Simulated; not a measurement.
Start of a relaxation of (Al,Rh)2O3 alloy cell AlRh11O18 (corundum start), prepared with a machine-learned potential:

```xyz
30
Lattice="5.2204 0.0000 0.0000 -2.6102 4.5210 0.0000 0.0000 0.0000 13.7567" Properties=species:S:1:pos:R:3 pbc="T T T"
Rh     2.6102     4.5210    11.6136
Rh     2.6102     1.5070     2.5515
Rh     0.0000     3.0140     7.1654
Rh     2.6102     4.5210     4.8836
Rh     2.6102     1.5070     9.3484
Rh     0.0000     3.0140     0.2243
Rh     2.6102     4.5210     2.0502
Rh     2.6102     1.5070     6.7391
Rh     0.0000     3.0140    11.1624
Al     2.6102     4.5210     8.9148
Rh     2.6102     1.5070    13.4680
Rh     0.0000     3.0140     4.3803
O     -1.5734     2.9985     5.8013
O      3.6684    -0.0088    10.2340
O      1.0546     1.5050     1.1325
O      0.7733     4.3843     5.8013
O      0.7684     1.3485    10.2340
O      3.3862     2.8551     1.1325
O      4.3049     1.4228     8.0791
O      1.5554     3.0198    12.5655
O     -1.0562     4.5200     3.4707
O      1.8358     3.0167     8.0791
O     -0.7828     4.3581    12.5655
O      4.4443     1.3463     3.4707
O      1.6899     0.0815     8.0791
O     -0.7727     1.6640    12.5655
O      1.8323     3.1757     3.4707
O      0.8001     1.6591     5.8013
O      3.3938     3.1813    10.2340
O      3.3897     0.1608     1.1325
```

Level of theory: PBE (plane waves to 420 eV, PAW). No spin–orbit coupling. Its k-point mesh 5×5×2, Fermi–Dirac width 0.01 eV.

Held fixed: nothing of the cell; free forces relaxed under 0.03 eV/Å.

Task: What does it relax into, and how much energy is released?

Result: The energy falls by 0.416 eV, and the end has space group P3, which the start had and the run cannot lower.

```xyz
30
Lattice="5.1451 0.0000 0.0000 -2.5725 4.4558 0.0000 0.0000 0.0000 13.9786" Properties=species:S:1:pos:R:3 pbc="T T T"
Rh     2.5725     4.4558    11.8092
Rh     2.5725     1.4853     2.5545
Rh     0.0000     2.9705     7.2377
Rh     2.5725     4.4558     4.9164
Rh     2.5725     1.4853     9.5463
Rh     0.0000     2.9705     0.2045
Rh     2.5725     4.4558     2.1184
Rh     2.5725     1.4853     6.8135
Rh     0.0000     2.9705    11.4079
Al     2.5725     4.4558     9.0781
Rh     2.5725     1.4853    13.7391
Rh     0.0000     2.9705     4.4584
O     -1.5437     2.9491     5.8668
O      3.6356    -0.0352    10.4003
O      1.0289     1.4826     1.1607
O      0.7533     4.3182     5.8668
O      0.7243     1.3248    10.4003
O      3.3420     2.8234     1.1607
O      4.1706     1.3983     8.2081
O      1.5450     2.9677    12.7814
O     -1.0319     4.4537     3.5144
O      1.8488     2.9127     8.2081
O     -0.7701     4.3099    12.7814
O      4.3765     1.3353     3.5144
O      1.6982     0.1448     8.2081
O     -0.7749     1.6339    12.7814
O      1.8004     3.1225     3.5144
O      0.7904     1.6443     5.8668
O      3.3578     3.1661    10.4003
O      3.3467     0.1498     1.1607
```
